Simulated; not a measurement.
Ge, response to strain

Consider Ge in the diamond structure (space group Fd-3m, No. 227; a = 5.762 Å). Axes: x, y, z lie along the cube axes.

Strains are applied to the cell and any free atomic positions relax.

All numbers come from PBE, PAW, 420 eV (scalar-relativistic without spin-orbit coupling).

Notes on the quantities. energy relative to the base: free energy F.

| case | shortest interatomic distance | energy relative to the base |
|---|---|---|
| base | 2.495 Å | 0 meV/atom |
| uniaxial strain ε_zz = −3.00 % | 2.470 Å | +7.1 meV/atom |
| uniaxial strain ε_zz = −0.50 % | 2.491 Å | +0.2 meV/atom |
| uniaxial strain ε_zz = +0.50 % | 2.499 Å | +0.2 meV/atom |
| uniaxial strain ε_zz = +1.00 % | 2.503 Å | +0.8 meV/atom |
| uniaxial strain ε_zz = +1.50 % | 2.507 Å | … |
| uniaxial strain ε_zz = +2.00 % | 2.512 Å | … |
| uniaxial strain ε_zz = +2.50 % | 2.516 Å | +4.7 meV/atom |
| uniaxial strain ε_zz = +3.00 % | 2.520 Å | +6.7 meV/atom |

Q: Complete the table.

A: 
- uniaxial strain ε_zz = +1.50 %, energy relative to the base: +1.7 meV/atom
- uniaxial strain ε_zz = +2.00 %, energy relative to the base: +3.0 meV/atom

Whether these cells are dynamically stable was not tested.
